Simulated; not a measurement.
**Worked sum: energy of the reaction between neutral defects in Ga2O3 (C2/m)**

We look at the energy of the reaction between neutral defects in Ga2O3 (C2/m). Reaction: cell B + Hf (hcp) → cell A + Zr (hcp). Negative: the products are lower in energy.

A: a supercell of 120 sites of Ga2O3 (C2/m) with Hf on a Ga site (6 O at 2.03–2.17 Å); partly filled levels (they hold the extra electron of the donor Hf) with PBE; an odd number of electrons; spin state with PBE: no moments.

B: a supercell of 120 sites of Ga2O3 (C2/m) with Zr on a Ga site (6 O at 2.03–2.20 Å); partly filled levels (they hold the extra electron of the donor Zr) with PBE; an odd number of electrons; spin state with PBE: no moments.

The program with PAW potentials; structures come from PBE relaxations, nuclei static, no net charge. The program runs with its default PAW set. Other levels take these structures. The lattices are those relaxed with PBE, so at other levels the solids can be strained. Larger cells are relaxed on a coarser mesh till forces fall under 0.03 eV/Å, which some starts already meet. A dispersion term (D3(BJ), or D4 for r2SCAN) was computed beside these levels and is taken off wherever the name lacks it. The PAW files were made for PBE and serve at the other functionals too. Space groups of crystals are read within 0.01 Å. The runs are scalar-relativistic, without spin-orbit coupling.

Total energies of the cells in eV, at zero smearing width. They compare only within one column; the weights balance every element.

```
cell            atoms  weight         r2SCAN
--------------  -----  ------  -------------
A: Ga2O3:Hf_Ga    120      +1  -234878.94332
B: Ga2O3:Zr_Ga    120      −1  -223340.62003
Zr (hcp)            2    +1/2    -8390.04325
Hf (hcp)            2    −1/2   -31466.12119
```

r2SCAN: (-234878.94332) − (-223340.62003) + 1/2 × (-8390.04325) − 1/2 × (-31466.12119) = -0.284 eV.

What follows from the r2SCAN value: Per mole of the reaction as written, -0.284 eV × 96.485 = -27.4 kJ.
